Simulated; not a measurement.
Band offsets of MgSe less GaAs at a (110) junction, both in the zinc blende type (MgSe held in this type, which need not be the stable form) on the lattice of Ge, plain interfaces, from a 7/7 superlattice relaxed at PBE. Every level ran on that geometry; hybrids on coarser meshes.

Levels used, each named beside its values: PBE (plane waves to 420 eV, PAW); r2SCAN (plane waves to 500 eV, PAW); HSE06 (plane waves to 420 eV, PAW). Geometries and values that name no level are of the first. Scalar-relativistic, without spin–orbit coupling; PBE gaps are too small against experiment. Its k-point mesh 8×6×1, Fermi–Dirac width 0.01 eV. HSE06 ran on meshes of its own (5×4×5); its edges and gaps are taken over the mesh and over extra points off it, mostly where PBE has its edges.

| level | valence offset (eV) | conduction offset (eV) | alignment |
|---|---|---|---|
| PBE | -1.40 | – | – |
| r2SCAN | -1.53 | +1.00 | type I |
| HSE06 edges, PBE line-up | ___ | ___ | ___ |

Task: Fill in the missing entries.

Result: 
- HSE06 edges, PBE line-up, valence offset (eV): -1.64
- HSE06 edges, PBE line-up, conduction offset (eV): +0.80
- HSE06 edges, PBE line-up, alignment: type I

Against the last row, PBE's valence offset differs by +0.24 eV (PBE less that row).
